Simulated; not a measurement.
```xyz
24
Lattice="4.0561 0.0000 0.0000 0.0000 4.0561 0.0000 0.0000 0.0000 33.5317" Properties=species:S:1:pos:R:3 pbc="T T T"
Cd     0.0000     0.0000     0.0002
Se     2.0280     2.0280    -0.0677
Cd     2.0280     2.0280     2.8024
Se     0.0000     0.0000     2.8364
Cd     0.0000     0.0000     5.7142
Se     2.0280     2.0280     5.6862
Cd     2.0280     2.0280     8.5526
Se     0.0000     0.0000     8.5806
Cd     0.0000     0.0000    11.4644
Se     2.0280     2.0280    11.4304
Cd     2.0280     2.0280    14.2666
Se     0.0000     0.0000    14.3345
Ag     0.0000     0.0000    17.0376
Cl     2.0280     2.0280    17.1309
Ag     2.0280     2.0280    19.8318
Cl     0.0000     0.0000    19.7961
Ag     0.0000     0.0000    22.5217
Cl     2.0280     2.0280    22.5456
Ag     2.0280     2.0280    25.2769
Cl     0.0000     0.0000    25.2529
Ag     0.0000     0.0000    27.9667
Cl     2.0280     2.0280    28.0024
Ag     2.0280     2.0280    30.7609
Cl     0.0000     0.0000    30.6677
```

Values marked by level come from PBE (plane waves to 420 eV, PAW); HSE06 (plane waves to 420 eV, PAW); HSE06 with spin-orbit coupling (plane waves to 420 eV, PAW). Geometries and values that name no level are of the first. Values not marked SOC have no spin–orbit coupling; PBE gaps are too small against experiment. Its k-point mesh 8×8×1, Fermi–Dirac width 0.01 eV. HSE06 ran on meshes of its own (4×4×1, 5×5×4); its edges and gaps are taken over the mesh and over extra points off it, mostly where PBE has its edges.

This cell holds two materials in layers. Name them, and give its gap and band alignment.

A (001) superlattice of 6 layers of CdSe and 6 of AgCl (both in the rock salt type), in-plane lattice that of CdSe; the cell holds Cd6Se6Ag6Cl6 (CdSe held in this type, which need not be the stable form). Offsets are the edge of AgCl less that of CdSe.
The strain of bulk AgCl held on this lattice, in plane and along the normal comes out as +2.21 %, then -2.85 % and the PBE gap of the superlattice over the mesh and listed points off it comes out as closed, bands overlapping by 0.2 eV. The HSE06 gap of the superlattice over the mesh and listed points off it is 0.61 eV, the HSE06+SOC gap of the superlattice over the mesh and listed points off it comes out as 0.58 eV and the valence offset with the HSE06 line-up is -0.56 eV. The conduction offset with the HSE06 line-up is +1.39 eV.
